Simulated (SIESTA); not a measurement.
SIESTA run on LuSi2Os2 (I4/mmm, 5 atoms in the cell): relaxation of cell and atoms.

Level of theory: SIESTA with GGA PBEsol, numerical atomic orbitals DZP, PseudoDojo PBEsol standard norm-conserving potentials (rewritten from UPF to PSML).

The change in words: atoms on their sites; MeshCutoff: 300 Ry → 150 Ry; MD.TypeOfRun: default → FIRE; MD.Steps: default → 40; MD.MaxForceTol: default → 0.02 eV/Ang; MD.VariableCell: default → true; MD.MaxStressTol: default → 0.05 GPa. Reference geometry:
```
CELL_PARAMETERS angstrom
     -2.08429     2.08429     4.72882
      2.08429    -2.08429     4.72882
      2.08429     2.08429    -4.72882
ATOMIC_POSITIONS crystal
  Lu 0.00529 0.00529 0.00000
  Si 0.62815 0.62815 0.00000
  Si 0.37185 0.37185 0.00000
  Os 0.75000 0.25000 0.50000
  Os 0.25000 0.75000 0.50000
```

Reference input (self-consistent single point, DFT, GGA PBEsol, numerical atomic orbitals DZP, PseudoDojo PBEsol standard norm-conserving potentials (rewritten from UPF to PSML)): XC.functional = GGA; XC.authors = PBEsol; potentials = PseudoDojo PBEsol standard; PAO.BasisSize = DZP; PAO.EnergyShift = 0.01 Ry; MeshCutoff = 300 Ry; kgrid.MonkhorstPack = 4 4 4; OccupationFunction = MP; OccupationMPOrder = 0; ElectronicTemperature = 100 meV; MaxSCFIterations = 150; SCF.Mixer.Method = Broyden. This run's input differs from it in these lines:

```diff
@@ -19,3 +19,3 @@
 %block AtomicCoordinatesAndAtomicSpecies
-     0.000000000   -0.000000000    0.094491191  1
+     0.000000000    0.000000000    0.000000000  1
      0.000000000   -0.000000000   11.226525763  2
@@ -30,3 +30,3 @@
 PAO.EnergyShift              0.01 Ry
-MeshCutoff                   300 Ry
+MeshCutoff                   150 Ry
 %block kgrid.MonkhorstPack
@@ -46,2 +46,7 @@
 Diag.ParallelOverK           true
+MD.TypeOfRun                 FIRE
+MD.Steps                     40
+MD.MaxForceTol               0.02 eV/Ang
+MD.VariableCell              true
+MD.MaxStressTol              0.05 GPa
 WriteForces                  true
```

Output, abridged:

```
        iscf     Eharris(eV)        E_KS(eV)     FreeEng(eV)     dDmax    Ef(eV) dHmax(eV)
   scf:    1   -12395.444022   -12433.000235   -12433.014664  1.561385 -3.562785 10.649130
   scf:    2   -12445.078744   -12440.987707   -12441.011448  0.399726 -4.182086  5.410811
   scf:    3   -12442.211222   -12441.694651   -12441.719630  0.096258 -4.345841  2.278906
   scf:    4   -12441.926971   -12441.843842   -12441.867677  0.067854 -4.444598  0.333656
   scf:    5   -12441.855212   -12441.852977   -12441.876270  0.020851 -4.466021  0.202768
   [... 7 lines left out ...]
   scf:   13   -12441.855183   -12441.855184   -12441.878541  0.000036 -4.464773  0.000439
   scf:   14   -12441.855183   -12441.855183   -12441.878541  0.000024 -4.464796  0.000284
   scf:   15   -12441.855183   -12441.855183   -12441.878541  0.000013 -4.464808  0.000205
   scf:   16   -12441.855182   -12441.855183   -12441.878541  0.000009 -4.464817  0.000155
SCF Convergence by DM+H criterion
max |DM_out - DM_in|         :     0.0000086793
max |H_out - H_in|      (eV) :     0.0001553372
SCF cycle converged after 16 iterations

Using DM_out to compute the final energy and forces

siesta: E_KS(eV) =           -12441.8552

siesta: E_KS - E_eggbox =    -12441.8552

siesta: Atomic forces (eV/Ang):
     1    0.000000    0.000000   -0.000000
   [... lines left out ...]
siesta: Pressure (static):        -31.84574242  kBar
siesta: Pressure (total):        -31.84574242  kBar
No target stress found, assuming hydrostatic MD.TargetPressure.
Target stress (kBar)
   [... all steps up to the last left out ...]
outcell: Cell volume (Ang**3)        :     80.4880
        iscf     Eharris(eV)        E_KS(eV)     FreeEng(eV)     dDmax    Ef(eV) dHmax(eV)
siesta: Pressure (static):          1.26175074  kBar
siesta: Pressure (total):          1.26175074  kBar
outcell: Cell volume (Ang**3)        :     80.4880
siesta: FreeEng =    -12441.941972
   [... lines left out ...]
siesta:      4   -0.009719    0.009719   -0.000000
siesta:      5    0.009719   -0.009719   -0.000000
siesta: ----------------------------------------
siesta:    Tot   -0.000001   -0.000001    0.000000

siesta: Stress tensor (static) (eV/Ang**3):
siesta:    -0.001161   -0.000173    0.000236
siesta:    -0.000173   -0.001161    0.000236
siesta:     0.000237    0.000237   -0.000041

siesta: Constrained stress tensor (static) (eV/Ang**3):
siesta:    -0.001161   -0.000173    0.000236
siesta:    -0.000173   -0.001161    0.000236
siesta:     0.000236    0.000236   -0.000041

siesta: Cell volume =         80.487996 Ang**3

siesta: Pressure (static):
siesta:                Solid            Molecule  Units
siesta:           0.00000858          0.00001160  Ry/Bohr**3
siesta:           0.00078752          0.00106548  eV/Ang**3
siesta:           1.26175074          1.70708451  kBar
```

The relaxation ended unconverged at its limit of 40 steps, with forces and stress still above their thresholds. The last cell has sheared slightly away from the tetragonal I4/mmm symmetry of the start, so its energy and volume aren't those of a relaxed I4/mmm crystal.

The starting cell comes from a database of computed structures (which also holds hypothetical and non-ambient phases and stackings), without a prior relaxation at this level. Its lattice was rescaled by up to half a per cent. Values carry the incompleteness of an atom-centred basis.

Cost on one core of a shared machine: roughly 20 min.
